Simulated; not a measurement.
# Computed paths: interstitial H in fcc Pd, neutral cell

Defect migration in fcc Pd: interstitial H, neutral cell. The numbers are results of PBE, PAW (plane waves to 420 eV), not measurements.

32-site cell at the relaxed PBE lattice, a 3×3×3 k-point mesh shifted by half a step, smearing 0.10 eV, spin-restricted, no finite-size correction. No zero-point or tunnelling terms. Sites that were not tried may lie lower.

Barriers: single points on a 5×5×5 k-point mesh shifted by half a step at the bands' geometries.

| Route | Start site over the lowest site run (eV) | Hop (Å) | Forward barrier (eV) | Backward barrier (eV) | Neighbours at the start | Neighbours at the saddle | Saddle order | Forward, on the band's own sampling (eV) |
|---|---|---|---|---|---|---|---|---|
| H moves alone to another site | 0.00 | 1.71 | 0.16 | 0.11 | Pd at 1.98, 2 Pd at 1.99, 2 Pd at 2.00, Pd at 2.01 Å | 3 Pd at 1.71 Å | not checked, on a symmetry element | 0.17 |

Paths come from nudged elastic bands with a climbing image.  A band can be held on a symmetry element, so unchecked saddle points there may be too high. A further band (H moves alone to another site, 1.97 Å) gave 0.11 eV forward on its own sampling, 0.17 eV above the lowest site run, but the program raised a warning about an end point of the band, so it is not taken as a result.

The whole set of runs took around 11 core-hours (rough).
